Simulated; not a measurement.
CaS: tensor shear ε_xy = +0.29 %

The parent structure is CaS in the rock salt structure (space group Fm-3m, No. 225; a = 5.712 Å). Axes: x, y, z lie along the cube axes.

It is then changed as follows: tensor shear ε_xy = +0.29 % (engineering shear γ = 0.0058); the atoms relax in the strained cell.

Computed with PBE, PAW, 420 eV (no SOC). Settings: 10×10×10 k-points, 0.05 eV Fermi–Dirac smearing.

```tsv
quantity	base	changed	shift
volume per atom	23.30 Å³	23.30 Å³	0.00 Å³
space group	Fm-3m (No. 225)	Immm (No. 71)	–
shortest interatomic distance	2.856 Å	2.856 Å	0.000 Å
energy relative to the base (free energy F)	0 meV/atom	+0.1 meV/atom	+0.1 meV/atom
band gap	2.38 eV	2.37 eV	-0.015 eV
gap character	–	indirect, Γ → X	–
electron mass	1.4 mₑ along k, 0.31 mₑ across (at X)	1.4 mₑ along k, 0.31 mₑ across (at X)	–
valence-band top at Γ (three highest levels, from the VBM)	0.00, 0.00, 0.00 eV	0.00, -0.01, -0.03 eV	–
valley order (the lowest conduction-band minima on the path, energy above the VBM, named in the base's zone)	X along ⟨100⟩ 2.38 eV	X along [001] 2.37 eV; X along [100] 2.37 eV	–
stress (xx, yy, zz, yz, xz, xy; compression positive)	–	(-0.01, -0.01, -0.01, 0.00, 0.00, -0.19) GPa	–
```

Final structure:

```
CELL_PARAMETERS angstrom
      0.00828     2.85601     2.85601
      2.85601     0.00828     2.85601
      2.86430     2.86430     0.00000
ATOMIC_POSITIONS crystal
  Ca 0.00000 0.00000 0.00000
  S  0.50000 0.50000 0.50000
```

Effective masses come from finite differences of ±0.01 Å⁻¹. Along k means along the line from Γ to the band edge. No phonon test of stability was made. k-point labels follow each cell's own Brillouin zone.
